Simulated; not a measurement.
NiSi, response to strain

The parent structure is NiSi (space group P2_13, No. 198; a = 4.468 Å; non-magnetic; a cell from a computed database, its experimental status unchecked). Axes: x, y, z lie along the cube axes.

Strains are applied to the cell and any free atomic positions relax; under stress the whole cell relaxes.

Calculations: DFT with PBEsol, PAW potentials and a 420 eV plane-wave cutoff, no spin-orbit coupling.

Notes on the quantities. energy relative to the base: free energy F.

```json
[
 {"variant": "base", "volume per atom": "11.15 Å³", "energy relative to the base": "0 meV/atom", "space group": "P2_13 (No. 198)"},
 {"variant": "isotropic strain +4.66 %", "volume per atom": "12.78 Å³", "energy relative to the base": "…", "space group": "P2_13 (No. 198)"},
 {"variant": "uniaxial strain ε_zz = −5.63 %", "volume per atom": "10.52 Å³", "energy relative to the base": "…", "space group": "P2_12_12_1 (No. 19)"},
 {"variant": "uniaxial stress, 8 GPa tension along x", "volume per atom": "11.37 Å³", "energy relative to the base": "…", "space group": "P2_12_12_1 (No. 19)"}
]
```

**Question.** What belongs in the blanks?

**Answer.** 
- isotropic strain +4.66 %, energy relative to the base: +114 meV/atom
- uniaxial strain ε_zz = −5.63 %, energy relative to the base: +31 meV/atom
- uniaxial stress, 8 GPa tension along x, energy relative to the base: +25 meV/atom

Without a gap, meshes like the base's 11×11×11 leave anisotropic stresses uncertain by several tenths of a GPa, and small strain energies with them. Beyond what the load breaks, stability against distortions was not tested. Seeded moments were not kept for the base. The final runs are not spin-polarised.
